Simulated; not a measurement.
Start from Os in the hcp (Mg type) structure (space group P6_3/mmc, No. 194; a = 2.754 Å, c = 4.348 Å; relaxed with 0.1 eV smearing). Axes: x lies along a and z along c of the hexagonal cell.

The values are results of an electronic-structure code, PBE, PAW, cutoff 420 eV, no spin-orbit coupling, earlier PAW set, not measurements.

It is then changed as follows: tensor shear ε_xz = −3.95 % (engineering shear γ = -0.0790); the atoms relax in the strained cell.

Q: Estimate the effect on the stress and largest internal atomic displacement.

A: The stress (xx, yy, zz, yz, xz, xy; compression positive) is (1.7, 1.1, 4.5, 0.0, 19.0, 0.0) GPa; the largest internal atomic displacement comes out as 0.011 Å.

Stability against distortions was not tested. All final runs are without spin polarisation.
